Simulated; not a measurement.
## NaI, pressure series

Start from NaI in the rock salt structure (space group Fm-3m, No. 225; a = 6.4601 Å).

Cell and atoms are relaxed at each pressure.

Level of theory: r2SCAN, without spin-orbit coupling.

For the base:

The width of the top valence band is 0.94 eV.

The aim is a width of the top valence band between 1.13 eV and 1.24 eV. Which of these changes reaches it?
A) pressure 50 GPa
B) pressure 30 GPa
C) pressure 3 GPa
D) pressure 7 GPa

C, pressure 3 GPa. It gives 1.19 eV; pressure 30 GPa gives 2.34 eV; pressure 7 GPa gives 1.43 eV; pressure 50 GPa gives 2.89 eV. Changes not listed may reach it too

With I present, leaving out spin-orbit coupling can change the band edges. The levels and masses belong to the bands next to the band gap. Load acts through the strain it causes; cell and atoms are relaxed under it. Stability against distortions was not tested. Competing high-pressure phases were not computed.
